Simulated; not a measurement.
Subject: the formation energy of PtC (zinc blende, F-43m) from the elements. Reaction: C (graphite) + Pt (fcc) → PtC (zinc blende). Negative: the products are lower in energy. The value is per atom of the solid.

PtC (zinc blende, F-43m), 2 atoms in the cell; this is a structure built by hand that this text hasn't matched to a measured one, k-point mesh 12×12×12 on the run's own vectors.
```yaml
crystal:
  lattice:
    - [0.00000, 2.34222, 2.34222]
    - [2.34222, 0.00000, 2.34222]
    - [2.34222, 2.34222, 0.00000]
  atoms:
    - { symbol: Pt, position: [0.00000, 0.00000, 0.00000] }
    - { symbol: C, position: [0.25000, 0.25000, 0.25000] }
```

C (graphite, P6₃/mmc), 4 atoms in the cell, k-point mesh 18×18×6 on the run's own vectors. Conventional cell: a = 2.4650 Å, b = 2.4650 Å, c = 6.7411 Å, α = 90.00°, β = 90.00°, γ = 120.00°.

Pt (fcc, Fm-3m), 1 atom in the cell, k-point mesh 26×26×26 on the run's own vectors. Conventional cell: a = b = c = 3.9300 Å, α = β = γ = 90.00°.

All numbers come from an electronic-structure code, plane waves with PAW, its PAW set soft_1, cutoff 420 eV, 500 eV for r2SCAN. The structures are at rest with PBE+D3(BJ); other levels are single points on them. Neutral cells; Fermi-Dirac smearing of at most 0.10 eV in the solids, energies taken to zero width. The lattices are those relaxed with PBE+D3(BJ), so at other levels the solids can be strained, which adds to the spread. A dispersion term (D3(BJ), or D4 for r2SCAN) was computed beside these levels and is taken off wherever the name lacks it. Static lattices, no vibrational contributions. Spin-orbit coupling is left out.

Task: Predict the value from r2SCAN+D4.

Result: 0.91 eV/atom, for C (graphite) + Pt (fcc) → PtC (zinc blende).

Task: What do the other levels give, and how wide is the spread?

Result: 
```tsv
Functional	value (eV/atom)	less r2SCAN+D4
PBE	0.88	-0.03
PBE+D3(BJ)	0.95	0.04
```

The levels span 0.07 eV/atom, from PBE (0.88) to PBE+D3(BJ) (0.95).
